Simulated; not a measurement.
TiS2: alloy series

Start from TiS2 in the CdI2 type structure (space group P-3m1, No. 164; a = 3.2980 Å, c = 5.3401 Å; layered, stacked along the Cartesian z axis).

The other end (x = 1) is TiRu$_{2}$ (space group P-3m1, No. 164; a hypothetical phase, not in the database extracts checked): 13.80 Å³/atom, gap zero; this end may not be an ambient phase.

Ru replaces a fraction x of S; each row is one arrangement (x, atoms in the cell, starting space group or random), fully relaxed. In the P-3m1 arrangement each Ti layer has S on one side and Ru on the other, and like faces like between the layers. The mixed cells changed shape strongly on relaxing, so they are not simple substituted copies of TiS2.

All numbers come from PBEsol-D3(BJ), without spin-orbit coupling.

Notes on the quantities. mixing energy: to 0.01 eV only: unlike meshes or grids; against an end that may be hypothetical; deviation of the volume from the linear: Vegard-type) interpolation.

```tsv
change	mixing energy	shortest interatomic distance	deviation of the volume from the linear
base	–	2.384 Å	–
x(Ru) = 0.5, 6 atoms, C2/m (arrangement B)	+0.13 eV/atom	2.340 Å	-14.3 %
x(Ru) = 0.5, 6 atoms, P-3m1	[?]	[?]	[?]
x(Ru) = 0.5, 6 atoms, C2/m (arrangement A)	+0.18 eV/atom	2.235 Å	-2.9 %
```

### Question
Some entries are withheld; estimate them.

### Answer

- x(Ru) = 0.5, 6 atoms, P-3m1, mixing energy: +0.20 eV/atom
- x(Ru) = 0.5, 6 atoms, P-3m1, shortest interatomic distance: 2.325 Å
- x(Ru) = 0.5, 6 atoms, P-3m1, deviation of the volume from the linear: -3.3 %

Each cell is one ordered arrangement of few atoms, which overstates ordering effects compared with a random alloy. Stability against distortions was not tested. All final runs are without spin polarisation. TiRu2 changed shape or symmetry markedly on relaxing and may have left the parent's structure type. Under x(Ru) = 0.5, 6 atoms, C2/m and x(Ru) = 0.5, 6 atoms, P-3m1 the cell changed shape so far that it is another structure. The D3 term's C6 switches between coordination references near this geometry, which can add small steps to energies. A zero or small gap of TiS2 can be the functional's error rather than a property of the material.
